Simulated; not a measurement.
monoclinic HfO2 (0 0 1) on alpha cristobalite (0 0 1) (film strained to the substrate, started from cuts of the bulks and a machine-learned relaxation; slabs Si8O14 and Hf12O24, which can lie off the formulas)

A periodic stack without vacuum, monoclinic HfO2 (0 0 1) on alpha cristobalite (0 0 1) (film strained to the substrate, started from cuts of the bulks and a machine-learned relaxation; slabs Si8O14 and Hf12O24, which can lie off the formulas): substrate slab Si8O14, film Hf12O24, surface cells [[0, 1], [-1, 0]] and [[0, 1], [-1, 0]], film strained by -2.5 and -1.5 %, outermost planes Si/Si and Hf/Hf as cut, which need not be the usual terminations and here leave the substrate slab short of oxygen against SiO2.

The start was prepared with a machine-learned potential, and the result is one local minimum, with the in-plane cell held and forces under 0.04 eV/Å; the film can end far from its bulk form.

Values marked by level come from PBE (plane waves to 420 eV, PAW), as do the geometry and the values that name no level. No spin–orbit coupling; PBE gaps are too small against experiment. Its k-point mesh 5×5×1, Fermi–Dirac width 0.05 eV.

- interface area: 25.8 Å²
- period: 32.53 Å
- heights between the nearest atoms of the two slabs at the two interfaces: 0.70 and 2.75 Å
- Hf–Si contacts across the interfaces within 1.22 times the sum of covalent radii: 2, mean 2.89 Å
- O–Si contacts across the interfaces within 1.22 times the sum of covalent radii: 1, mean 1.67 Å
- PBE gap of the stack on the mesh, by band count: 0.26 eV
- Fermi level over the substrate's valence edge (PBE, at the middle of a substrate layer that carries a field): +2.97 eV
- valence offset, film less substrate (PBE, at the middle of a substrate layer that carries a field): +1.24 eV
- conduction offset (PBE, at the middle of a substrate layer that carries a field): -0.04 eV
- spin-polarised check at this geometry: falls back to no moment
- slope of the mean potential energy in the substrate: +25.3 MV/cm × e
- levels of the stack inside the substrate's PBE gap, summed over four k-points, (0, 0, 0), (0.5, 0, 0), (0, 0.5, 0) and (0.5, 0.5, 0) (of the film's bands, of the interfaces, or of the substrate's own bands where the field lifts or lowers them past the edges at its middle): 96

```yaml
crystal:
  lattice:
    - [5.08239, 0.00010, -0.08186]
    - [0.00005, 5.08304, 0.00951]
    - [-0.95034, 0.06136, 32.55363]
  atoms:
    - { symbol: Si, position: [0.21301, 0.36627, 0.15368] }
    - { symbol: Si, position: [0.70670, 0.94995, 0.04124] }
    - { symbol: Si, position: [0.69361, 0.44941, 0.09897] }
    - { symbol: Si, position: [0.31858, 0.86805, 0.20817] }
    - { symbol: O, position: [0.26738, 0.57035, 0.19076] }
    - { symbol: O, position: [0.39737, 0.42617, 0.11462] }
    - { symbol: O, position: [0.72961, 0.74785, 0.08040] }
    - { symbol: O, position: [0.90876, 0.39505, 0.13574] }
    - { symbol: O, position: [0.26445, 0.06673, 0.16880] }
    - { symbol: O, position: [0.72754, 0.24402, 0.06060] }
    - { symbol: Si, position: [0.27901, 0.36324, 0.37205] }
    - { symbol: Si, position: [0.83164, 0.95141, 0.26279] }
    - { symbol: Si, position: [0.75928, 0.44697, 0.31741] }
    - { symbol: Si, position: [0.34248, 0.87256, 0.42895] }
    - { symbol: O, position: [0.30852, 0.56903, 0.40965] }
    - { symbol: O, position: [0.46374, 0.43849, 0.33368] }
    - { symbol: O, position: [0.80992, 0.74336, 0.29986] }
    - { symbol: O, position: [0.97349, 0.37054, 0.35349] }
    - { symbol: O, position: [0.12566, 0.93440, 0.24457] }
    - { symbol: O, position: [0.35333, 0.06747, 0.38728] }
    - { symbol: O, position: [0.62376, 0.88786, 0.22405] }
    - { symbol: O, position: [0.78045, 0.24830, 0.27806] }
    - { symbol: Hf, position: [0.89264, 0.45365, 0.55459] }
    - { symbol: Hf, position: [0.94745, 0.99765, 0.48487] }
    - { symbol: Hf, position: [0.38351, 0.04025, 0.56135] }
    - { symbol: Hf, position: [0.48198, 0.55560, 0.63293] }
    - { symbol: O, position: [0.60603, 0.70715, 0.57144] }
    - { symbol: O, position: [0.23539, 0.86283, 0.61674] }
    - { symbol: O, position: [0.08579, 0.77763, 0.53053] }
    - { symbol: O, position: [0.64771, 0.86860, 0.45040] }
    - { symbol: O, position: [0.17651, 0.33218, 0.59630] }
    - { symbol: O, position: [0.68372, 0.24353, 0.60400] }
    - { symbol: O, position: [0.66998, 0.18600, 0.52327] }
    - { symbol: O, position: [0.16258, 0.27185, 0.51601] }
    - { symbol: Hf, position: [0.93158, 0.62868, 0.71630] }
    - { symbol: Hf, position: [0.99168, 0.11106, 0.64751] }
    - { symbol: Hf, position: [0.43711, 0.19484, 0.72976] }
    - { symbol: Hf, position: [0.53825, 0.71230, 0.79865] }
    - { symbol: O, position: [0.67370, 0.87417, 0.74126] }
    - { symbol: O, position: [0.30173, 0.03620, 0.78548] }
    - { symbol: O, position: [0.16372, 0.94978, 0.70200] }
    - { symbol: O, position: [0.75975, 0.79116, 0.65805] }
    - { symbol: O, position: [0.23112, 0.50366, 0.75893] }
    - { symbol: O, position: [0.74475, 0.40702, 0.76768] }
    - { symbol: O, position: [0.71104, 0.32465, 0.68577] }
    - { symbol: O, position: [0.21847, 0.42109, 0.67650] }
    - { symbol: Hf, position: [0.98098, 0.79157, 0.88003] }
    - { symbol: Hf, position: [0.04301, 0.27761, 0.81299] }
    - { symbol: Hf, position: [0.48572, 0.37256, 0.89754] }
    - { symbol: Hf, position: [0.57350, 0.87922, 0.95323] }
    - { symbol: O, position: [0.74429, 0.06401, 0.90732] }
    - { symbol: O, position: [0.40640, 0.22184, 0.95677] }
    - { symbol: O, position: [0.21112, 0.12721, 0.86936] }
    - { symbol: O, position: [0.81082, 0.95870, 0.82423] }
    - { symbol: O, position: [0.28992, 0.70084, 0.92243] }
    - { symbol: O, position: [0.79740, 0.59222, 0.92848] }
    - { symbol: O, position: [0.74879, 0.48850, 0.84919] }
    - { symbol: O, position: [0.25950, 0.59278, 0.84143] }
```
